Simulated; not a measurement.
Start of a relaxation of AlN-ML on MoS2 (MoS2 trigonal-prismatic (1H); facing atoms over hollows or bridges; AlN-ML a predicted or substrate-bound sheet, here free; layers strained to one cell):

```
CELL_PARAMETERS angstrom
      3.15398     0.00000     0.00000
     -1.57699     2.73143     0.00000
      0.00000     0.00000    24.47000
ATOMIC_POSITIONS crystal
  S  0.66667 0.33333 0.36780
  Mo 0.33333 0.66667 0.43155
  S  0.66667 0.33333 0.49530
  Al 0.00000 0.00000 0.63220
  N  0.33333 0.66667 0.63220
```

Method: PBE+D3(BJ) (plane waves to 420 eV, PAW). No spin–orbit coupling; the runs are not spin-polarised. Its k-point mesh 12×12×1, Fermi–Dirac width 0.01 eV. A dipole correction is on.

Held fixed: the whole cell; free forces relaxed under 0.012 eV/Å.

**Question.** What does it relax into, and how much energy is released?

**Answer.** The energy falls by 0.020 eV, and the end has space group P3m1, which the start had and the run cannot lower; the largest move of an atom within the cell is 0.188 Å (Al4).

```
CELL_PARAMETERS angstrom
      3.15398     0.00000     0.00000
     -1.57699     2.73143     0.00000
      0.00000     0.00000    24.47000
ATOMIC_POSITIONS crystal
  S  0.66667 0.33333 0.37226
  Mo 0.33333 0.66667 0.43628
  S  0.66667 0.33333 0.50041
  Al 0.00000 0.00000 0.62451
  N  0.33333 0.66667 0.62559
```
